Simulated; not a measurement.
## Worked sum: formation energy of BaZrS3 (Pnma) from the elements

Subject: the formation energy of BaZrS3 (Pnma) from the elements. Reaction: 3 S (Fddd) + Zr (hcp) + Ba (bcc) → BaZrS3 (Pnma). Negative: the products are lower in energy. The value is per atom of the solid.

BaZrS3 (Pnma), 20 atoms in the cell; this is a cell whose start was taken from, or built on, an entry of a structure database, and that this text hasn't matched to a measured one. Conventional cell: a = 7.0883 Å, b = 9.9410 Å, c = 6.9547 Å, α = 90.00°, β = 90.00°, γ = 90.00°.

Setting: static, neutral cells (PAW) whose structures rest at the PBE+D3(BJ) level. The program runs with its default PAW set. Other levels take these structures. The lattices are those relaxed with PBE+D3(BJ), so at other levels the solids can be strained, which adds to the spread. Larger cells are relaxed from a start prepared with the learned potential CHGNet, on a coarser mesh till forces fall under 0.03 eV/Å, which some starts already meet. A dispersion term (D3(BJ), or D4 for r2SCAN) was computed beside these levels and is taken off wherever the name lacks it. The runs are scalar-relativistic, without spin-orbit coupling.

Total energies of the cells in eV, at zero smearing width. They compare only within one column; the weights balance every element.

| cell | atoms | weight | PBE | RPBE |
|---|---|---|---|---|
| BaZrS3 (Pnma) | 20 | +8/3 | -51395.35114 | -51502.14380 |
| S (Fddd) | 32 | −1 | -28864.72933 | -28976.18923 |
| Zr (hcp) | 2 | −16/3 | -8367.64810 | -8381.27706 |
| Ba (bcc) | 1 | −32/3 | -5949.53316 | -5959.16869 |

PBE: 8/3 × (-51395.35114) − (-28864.72933) − 16/3 × (-8367.64810) − 32/3 × (-5949.53316) = -100.397 eV; dividing by 53.3333 atoms gives -1.88 eV/atom.

RPBE: 8/3 × (-51502.14380) − (-28976.18923) − 16/3 × (-8381.27706) − 32/3 × (-5959.16869) = -98.250 eV; dividing by 53.3333 atoms gives -1.84 eV/atom.

What follows from the PBE value: A formula unit of BaZrS3 has 5 atoms, so it forms with -1.8824 × 5 = -9.412 eV, or -908.1 kJ/mol at 96.485 kJ/mol per eV.
